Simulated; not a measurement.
Mg2Ge: energy against volume

Mg2Ge (antifluorite, Fm-3m, 22.064 Å³/atom at rest, cube axes along x, y and z) under an equal strain ε along all three axes. PBE in a plane-wave DFT program (PAW, default set), 420 eV, 9×9×9 Γ-centred mesh, Fermi-Dirac smearing 0.05 eV; ions are relaxed within the symmetry of each cell.

Here V stands for volume and E for E less E0.

| volume (Å³/atom) | E less E0 (meV/atom) | pressure (GPa) |
|---|---|---|
| 20.137 | ? | ? |
| 20.766 | 13.16 | 3.41 |
| 21.086 | 7.29 | 2.47 |
| 21.408 | 3.19 | 1.59 |
| 21.734 | 0.79 | 0.77 |
| 22.064 | 0.00 | 0.00 |
| 22.396 | 0.75 | -0.72 |
| 22.732 | 2.97 | -1.39 |
| 23.071 | 6.59 | -2.02 |
| 23.414 | 11.54 | -2.60 |

Fit E against V with the third-order Birch-Murnaghan form, a cubic in V^(-2/3), and predict the withheld value at V = 20.137.

With u = V^(-2/3) - 0.127, the rows have u = 0.005362, 0.004020, 0.002703, 0.001403, 0.000119, -0.001140, -0.002384, -0.003607, -0.004815. Least squares gives E = 0.006 - 110.4·u + 476329·u² + 346737·u³. Residuals (row less fit): -0.002, 0.008, -0.005, 0.000, 0.000, 0.000, -0.002, 0.005, -0.002; standard error 0.005 (degrees of freedom: 5). Its minimum lies at u = 0.000116, so V0 = (0.127116)^(-3/2) = 22.06. There d²E/du² = 952900, so B0 = (4/9) × 22.06^(-7/3) × 952900 × 0.160218 = 49.7 GPa (the last factor turns the table's units into GPa). At the withheld row, u = 0.008105, so E = 0.006 - 110.4 × 0.008105 + 476329 × 0.008105² + 346737 × 0.008105³ = 30.586 meV/atom. The calculation gives 30.56 meV/atom, 0.026 meV/atom below the prediction (0.1 % of the calculated value). The row lies outside the fitted rows, so this is an extrapolation. The fitted rows lie within 0.008 meV/atom of the curve, close to the rounding of the table.

Other structures, which can take over under pressure, weren't tried. Rows are the converged runs of the series near zero and its far end; series whose fitted rows scatter by over a few per cent of the range, as at a crossing or softening among them, aren't shown in this form.
